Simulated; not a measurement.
A periodic model of amorphous Si38O78 on silicon (001): The first 81 atoms are the crystal; the cell repeats, so the film has two interfaces. The lateral cell is the crystal's; the film's thickness and make-up were set by hand, and it can trade atoms with the crystal's faces. Levels at the Fermi energy are partly filled.

The film was packed at random, melted and quenched on the CHGNet potential while the crystal's atoms were held, annealed with the faces free, and all was then relaxed with DFT. O atoms were pushed apart under 1.9 Å during the dynamics, to hinder bonds among them. The hot cell started wider than the set density and was brought back towards it in steps. It is the lowest in DFT energy of 8 quenches. It is a model cell: composition and starting density were chosen by hand. No dispersion term was used.

```yaml
crystal:
  lattice:
    - [11.60362, 0.00000, 0.00000]
    - [0.00000, 11.60362, 0.00000]
    - [0.00000, 0.00000, 25.46232]
  atoms:
    - { symbol: Si, position: [0.17408, 0.02723, 0.01778] }
    - { symbol: Si, position: [0.15604, 0.23481, 0.01351] }
    - { symbol: Si, position: [0.16397, 0.65581, 0.02181] }
    - { symbol: Si, position: [0.49414, 0.98589, 0.01041] }
    - { symbol: Si, position: [0.58429, 0.43820, 0.00933] }
    - { symbol: Si, position: [0.49234, 0.74237, 0.96438] }
    - { symbol: Si, position: [0.84324, 0.04586, 0.01623] }
    - { symbol: Si, position: [0.84380, 0.24738, 0.03846] }
    - { symbol: Si, position: [0.82795, 0.68258, 0.00720] }
    - { symbol: Si, position: [0.00566, 0.99341, 0.06826] }
    - { symbol: Si, position: [0.01466, 0.31331, 0.06889] }
    - { symbol: Si, position: [0.98546, 0.65531, 0.06343] }
    - { symbol: Si, position: [0.33593, 0.97398, 0.06697] }
    - { symbol: Si, position: [0.33603, 0.28605, 0.04865] }
    - { symbol: Si, position: [0.29223, 0.61509, 0.09186] }
    - { symbol: Si, position: [0.67148, 0.98244, 0.05826] }
    - { symbol: Si, position: [0.67899, 0.32410, 0.07208] }
    - { symbol: Si, position: [0.65856, 0.65268, 0.05297] }
    - { symbol: Si, position: [0.00117, 0.15178, 0.12550] }
    - { symbol: Si, position: [0.00553, 0.49031, 0.11703] }
    - { symbol: Si, position: [0.00333, 0.82178, 0.11762] }
    - { symbol: Si, position: [0.33757, 0.14235, 0.11554] }
    - { symbol: Si, position: [0.42454, 0.46405, 0.07398] }
    - { symbol: Si, position: [0.33717, 0.80596, 0.11998] }
    - { symbol: Si, position: [0.66681, 0.14469, 0.11649] }
    - { symbol: Si, position: [0.68846, 0.50051, 0.11702] }
    - { symbol: Si, position: [0.67582, 0.81518, 0.11242] }
    - { symbol: Si, position: [0.17608, 0.16456, 0.17043] }
    - { symbol: Si, position: [0.18008, 0.52319, 0.16078] }
    - { symbol: Si, position: [0.17150, 0.83314, 0.17134] }
    - { symbol: Si, position: [0.50124, 0.15009, 0.16774] }
    - { symbol: Si, position: [0.51138, 0.48796, 0.15947] }
    - { symbol: Si, position: [0.50949, 0.82016, 0.16753] }
    - { symbol: Si, position: [0.83019, 0.14892, 0.17345] }
    - { symbol: Si, position: [0.84561, 0.49165, 0.17376] }
    - { symbol: Si, position: [0.83704, 0.82131, 0.17008] }
    - { symbol: Si, position: [0.17216, 0.99800, 0.22520] }
    - { symbol: Si, position: [0.19890, 0.34649, 0.20912] }
    - { symbol: Si, position: [0.16686, 0.67055, 0.22528] }
    - { symbol: Si, position: [0.50664, 0.98613, 0.22097] }
    - { symbol: Si, position: [0.50394, 0.32576, 0.21156] }
    - { symbol: Si, position: [0.50222, 0.65258, 0.21921] }
    - { symbol: Si, position: [0.83928, 0.98384, 0.22552] }
    - { symbol: Si, position: [0.83406, 0.31737, 0.22447] }
    - { symbol: Si, position: [0.84009, 0.66040, 0.22574] }
    - { symbol: Si, position: [0.00617, 0.98246, 0.27983] }
    - { symbol: Si, position: [0.02481, 0.32956, 0.25280] }
    - { symbol: Si, position: [0.00493, 0.66765, 0.28067] }
    - { symbol: Si, position: [0.34292, 0.99636, 0.27455] }
    - { symbol: Si, position: [0.35158, 0.33339, 0.26794] }
    - { symbol: Si, position: [0.33670, 0.66246, 0.27564] }
    - { symbol: Si, position: [0.66997, 0.99060, 0.27529] }
    - { symbol: Si, position: [0.65788, 0.32924, 0.26674] }
    - { symbol: Si, position: [0.66743, 0.66318, 0.27573] }
    - { symbol: Si, position: [0.02161, 0.16973, 0.31253] }
    - { symbol: Si, position: [0.01152, 0.48110, 0.31359] }
    - { symbol: Si, position: [0.99871, 0.82213, 0.34350] }
    - { symbol: Si, position: [0.36308, 0.16848, 0.32312] }
    - { symbol: Si, position: [0.34559, 0.49031, 0.32630] }
    - { symbol: Si, position: [0.33940, 0.83286, 0.32805] }
    - { symbol: Si, position: [0.66781, 0.16516, 0.32127] }
    - { symbol: Si, position: [0.66453, 0.49030, 0.32267] }
    - { symbol: Si, position: [0.66192, 0.83100, 0.33212] }
    - { symbol: Si, position: [0.18806, 0.22462, 0.35736] }
    - { symbol: Si, position: [0.17050, 0.42564, 0.36295] }
    - { symbol: Si, position: [0.18245, 0.84494, 0.38580] }
    - { symbol: Si, position: [0.52057, 0.17087, 0.38248] }
    - { symbol: Si, position: [0.50960, 0.48171, 0.38037] }
    - { symbol: Si, position: [0.49669, 0.82731, 0.38742] }
    - { symbol: Si, position: [0.84489, 0.24674, 0.32870] }
    - { symbol: Si, position: [0.84253, 0.43788, 0.35736] }
    - { symbol: Si, position: [0.81647, 0.83285, 0.39389] }
    - { symbol: Si, position: [0.14630, 0.10731, 0.42737] }
    - { symbol: Si, position: [0.15677, 0.45595, 0.45223] }
    - { symbol: Si, position: [0.25122, 0.68688, 0.48671] }
    - { symbol: Si, position: [0.52553, 0.00477, 0.43429] }
    - { symbol: Si, position: [0.53336, 0.33128, 0.44305] }
    - { symbol: Si, position: [0.52934, 0.64741, 0.42957] }
    - { symbol: Si, position: [0.79135, 0.97569, 0.45930] }
    - { symbol: Si, position: [0.89167, 0.43993, 0.44528] }
    - { symbol: Si, position: [0.70750, 0.71466, 0.45415] }
    - { symbol: Si, position: [0.84728, 0.85207, 0.84450] }
    - { symbol: Si, position: [0.78466, 0.23576, 0.57878] }
    - { symbol: Si, position: [0.08455, 0.45865, 0.69931] }
    - { symbol: Si, position: [0.49270, 0.61471, 0.52104] }
    - { symbol: Si, position: [0.85616, 0.83151, 0.56202] }
    - { symbol: Si, position: [0.33682, 0.44315, 0.58708] }
    - { symbol: Si, position: [0.44356, 0.23654, 0.97304] }
    - { symbol: Si, position: [0.44546, 0.35525, 0.78444] }
    - { symbol: Si, position: [0.68743, 0.30852, 0.80883] }
    - { symbol: Si, position: [0.37185, 0.74969, 0.68504] }
    - { symbol: Si, position: [0.27319, 0.58322, 0.92522] }
    - { symbol: Si, position: [0.63321, 0.72165, 0.86266] }
    - { symbol: Si, position: [0.65983, 0.43296, 0.51105] }
    - { symbol: Si, position: [0.15865, 0.05190, 0.64474] }
    - { symbol: Si, position: [0.09338, 0.51334, 0.61240] }
    - { symbol: Si, position: [0.01048, 0.62995, 0.52086] }
    - { symbol: Si, position: [0.62214, 0.76237, 0.53847] }
    - { symbol: Si, position: [0.93453, 0.18637, 0.47982] }
    - { symbol: Si, position: [0.48520, 0.87225, 0.58952] }
    - { symbol: Si, position: [0.07108, 0.23586, 0.92957] }
    - { symbol: Si, position: [0.58808, 0.09744, 0.61777] }
    - { symbol: Si, position: [0.17850, 0.75977, 0.84403] }
    - { symbol: Si, position: [0.03306, 0.84891, 0.75677] }
    - { symbol: Si, position: [0.20269, 0.94993, 0.72439] }
    - { symbol: Si, position: [0.84374, 0.61026, 0.88767] }
    - { symbol: Si, position: [0.90833, 0.32203, 0.76151] }
    - { symbol: Si, position: [0.30535, 0.30576, 0.52056] }
    - { symbol: Si, position: [0.41623, 0.98786, 0.79662] }
    - { symbol: Si, position: [0.92890, 0.15876, 0.66799] }
    - { symbol: Si, position: [0.56060, 0.15206, 0.73705] }
    - { symbol: Si, position: [0.39539, 0.07630, 0.54131] }
    - { symbol: Si, position: [0.29485, 0.32732, 0.88378] }
    - { symbol: Si, position: [0.42898, 0.78591, 0.79483] }
    - { symbol: Si, position: [0.14759, 0.88525, 0.95122] }
    - { symbol: Si, position: [0.93055, 0.00191, 0.93435] }
    - { symbol: Si, position: [0.89027, 0.35425, 0.87090] }
    - { symbol: Si, position: [0.95386, 0.90443, 0.64194] }
    - { symbol: Si, position: [0.33178, 0.48618, 0.70171] }
    - { symbol: O, position: [0.16002, 0.28516, 0.88453] }
    - { symbol: O, position: [0.25238, 0.55268, 0.46640] }
    - { symbol: O, position: [0.19020, 0.64066, 0.88029] }
    - { symbol: O, position: [0.33900, 0.32694, 0.82331] }
    - { symbol: O, position: [0.13114, 0.69879, 0.52057] }
    - { symbol: O, position: [0.51500, 0.70640, 0.83015] }
    - { symbol: O, position: [0.77565, 0.36955, 0.76657] }
    - { symbol: O, position: [0.29549, 0.75080, 0.80713] }
    - { symbol: O, position: [0.84701, 0.10483, 0.44676] }
    - { symbol: O, position: [0.00521, 0.88405, 0.94737] }
    - { symbol: O, position: [0.36523, 0.23345, 0.91904] }
    - { symbol: O, position: [0.53562, 0.34260, 0.96411] }
    - { symbol: O, position: [0.65271, 0.00012, 0.46391] }
    - { symbol: O, position: [0.36785, 0.70640, 0.51944] }
    - { symbol: O, position: [0.90598, 0.49390, 0.86714] }
    - { symbol: O, position: [0.85207, 0.96335, 0.88386] }
    - { symbol: O, position: [0.70428, 0.34348, 0.55998] }
    - { symbol: O, position: [0.95698, 0.29691, 0.82059] }
    - { symbol: O, position: [0.21836, 0.52346, 0.58438] }
    - { symbol: O, position: [0.95305, 0.31336, 0.45315] }
    - { symbol: O, position: [0.48413, 0.14848, 0.57978] }
    - { symbol: O, position: [0.89092, 0.20611, 0.53884] }
    - { symbol: O, position: [0.08044, 0.94415, 0.61816] }
    - { symbol: O, position: [0.65980, 0.18248, 0.78140] }
    - { symbol: O, position: [0.18751, 0.77770, 0.98937] }
    - { symbol: O, position: [0.32286, 0.61912, 0.68364] }
    - { symbol: O, position: [0.43502, 0.77423, 0.62950] }
    - { symbol: O, position: [0.71304, 0.60589, 0.86306] }
    - { symbol: O, position: [0.60087, 0.15761, 0.67559] }
    - { symbol: O, position: [0.92045, 0.20262, 0.72884] }
    - { symbol: O, position: [0.19268, 0.55600, 0.97700] }
    - { symbol: O, position: [0.45835, 0.87904, 0.96955] }
    - { symbol: O, position: [0.37255, 0.95141, 0.56950] }
    - { symbol: O, position: [0.01444, 0.52903, 0.46851] }
    - { symbol: O, position: [0.02435, 0.10303, 0.91685] }
    - { symbol: O, position: [0.43687, 0.04225, 0.48217] }
    - { symbol: O, position: [0.53634, 0.69824, 0.02227] }
    - { symbol: O, position: [0.94992, 0.31200, 0.92556] }
    - { symbol: O, position: [0.84171, 0.93642, 0.51804] }
    - { symbol: O, position: [0.36079, 0.40943, 0.64891] }
    - { symbol: O, position: [0.88514, 0.02408, 0.66114] }
    - { symbol: O, position: [0.46301, 0.75752, 0.73364] }
    - { symbol: O, position: [0.06009, 0.12037, 0.47699] }
    - { symbol: O, position: [0.56587, 0.37594, 0.81641] }
    - { symbol: O, position: [0.45760, 0.24655, 0.74423] }
    - { symbol: O, position: [0.60195, 0.74410, 0.92410] }
    - { symbol: O, position: [0.51143, 0.02459, 0.75053] }
    - { symbol: O, position: [0.85016, 0.25146, 0.63519] }
    - { symbol: O, position: [0.56525, 0.96068, 0.62558] }
    - { symbol: O, position: [0.20866, 0.44427, 0.72769] }
    - { symbol: O, position: [0.28645, 0.16595, 0.53275] }
    - { symbol: O, position: [0.40861, 0.32092, 0.47771] }
    - { symbol: O, position: [0.99395, 0.54333, 0.57014] }
    - { symbol: O, position: [0.28465, 0.00666, 0.77020] }
    - { symbol: O, position: [0.44318, 0.51970, 0.56479] }
    - { symbol: O, position: [0.19275, 0.86555, 0.88970] }
    - { symbol: O, position: [0.18096, 0.34828, 0.49250] }
    - { symbol: O, position: [0.70504, 0.12076, 0.58428] }
    - { symbol: O, position: [0.26681, 0.84000, 0.69511] }
    - { symbol: O, position: [0.73200, 0.77908, 0.58138] }
    - { symbol: O, position: [0.31646, 0.45712, 0.90590] }
    - { symbol: O, position: [0.90358, 0.73052, 0.86673] }
    - { symbol: O, position: [0.97512, 0.82587, 0.69621] }
    - { symbol: O, position: [0.79351, 0.46824, 0.48791] }
    - { symbol: O, position: [0.91235, 0.72674, 0.52381] }
    - { symbol: O, position: [0.22960, 0.76521, 0.43477] }
    - { symbol: O, position: [0.38656, 0.66298, 0.94119] }
    - { symbol: O, position: [0.06545, 0.15891, 0.65210] }
    - { symbol: O, position: [0.97941, 0.43005, 0.73730] }
    - { symbol: O, position: [0.17248, 0.97462, 0.41533] }
    - { symbol: O, position: [0.91819, 0.88649, 0.79122] }
    - { symbol: O, position: [0.70920, 0.82655, 0.83615] }
    - { symbol: O, position: [0.07664, 0.58560, 0.66840] }
    - { symbol: O, position: [0.75525, 0.30922, 0.86573] }
    - { symbol: O, position: [0.84766, 0.61067, 0.95154] }
    - { symbol: O, position: [0.08013, 0.38761, 0.64208] }
    - { symbol: O, position: [0.50294, 0.10752, 0.97631] }
    - { symbol: O, position: [0.42511, 0.46945, 0.74838] }
```

Method: PBE, scalar-relativistic without spin-orbit coupling (plane waves to 420 eV, PAW). Sampling: a 2×2×1 Γ-centred mesh; Fermi-Dirac width 0.01 eV; collinear spin, started from moments on atoms (at the end a net moment of 3.0 μB, with unpaired spins of both signs, a broken-symmetry state; no other order was tried). On the 2D mesh stress components reach 2.0 GPa and force components 0.43 eV/Å. The crystal spans z = 24.6 to 12.4 Å across the cell's face (c = 25.5 Å).

The quench (nominally 460 K/ps over its main leg) was far faster than any real one, so the model tends to hold more defects than a real film. Values belong to this one cell and scatter from quench to quench.

log10 of the states by slice (weights in the atoms' Voronoi cells, binned by the atoms' height, so slices without atoms are blank; states per eV and 1 Å slice, plus 0.01; Gaussian width 0.15 eV), x = z in Å, y = E - EF in eV:

```
|8996899798786775767656676|
|8986999798786764656535566|
|8886898798786653424223566|
|8886888798786652312113466|
|8886888798786642324213455|
|8886888798786643546425455|
|7886888787675542547425454|
|7775788687674532325723344|
|7765777677764532425623344|
|7664666576764533625315343|
|7554566465563421413103242|
|5442444254363321302001131|
|7764555365464433625424344|
|7764566365466543525734334|
|7775666466566642214621234|
|7876777576665652102101345|
|8886887687664652435324455|
|8886888687675653536435556|
|8986888787675653535335566|
|8986888788675552424224566|
|8986888788675652212112566|
|8986898798676664434533667|
|8986999798676675656654667|
|8886899798677775767765767|
|8886888798677787978776877|
|8886888798678798989888988|
|8886888787788899989898998|
|8886888787798999989999999|
|8785888687799999989999999|
|8775777687799999989999999|
|8775777687899998989898999|
|8775777577899998989898999|
|8775777577899998889898999|
|8775777577899998889898998|
|8775777577898997889888998|
```
Scale: ten equal steps from -1.847 (start of '0') to 1.037 (end of '9'), in the order '0123456789'; x runs from 0.509 to 25.0, y from -6.00 (bottom) to 2.50 (top).

The film has filled gap states; no band offsets are read from this model.
